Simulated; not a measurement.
What holes 7.0×10^21 cm⁻³ does to PbTe

Start from PbTe in the rock salt structure (space group Fm-3m, No. 225; a = 6.534 Å).

It is then changed as follows: 0.488 holes added to each cell, a density of 7.0×10^21 cm⁻³, with a uniform compensating background at fixed cell and a 300 K Fermi–Dirac width.

All numbers come from an electronic-structure code, r2SCAN, PAW, cutoff 500 eV, no spin-orbit coupling. k-mesh 20×20×20 (Γ-centred); smearing 0.0259 eV (Fermi–Dirac).

The gap between the host's bands goes up by 0.13 eV (1.09 eV → 1.22 eV) and the gap character is still direct at L. The valley order (the lowest conduction-band minima on the path, energy above the VBM, named in the base's zone) changes from L along ⟨111⟩ 1.09 eV; a point along ⟨110⟩, about 0.5 Å⁻¹ from Γ 1.61 eV; a point along ⟨100⟩, about 0.3 Å⁻¹ from Γ 2.01 eV to L along ⟨111⟩ 1.22 eV; a point along ⟨110⟩, about 0.5 Å⁻¹ from Γ 1.72 eV; a point along ⟨100⟩, about 0.3 Å⁻¹ from Γ 2.12 eV and the Fermi level relative to the doped band's edge (positive inside the band; to 0.05 eV) is +0.50 eV.

Carriers are added with a uniform compensating background; total energy and stress of such cells depend on the potential's zero and are not compared; many-body gap narrowing is missing at this level. With Pb and Te present, leaving out spin-orbit coupling can change the band edges. Stability against distortions was not tested.
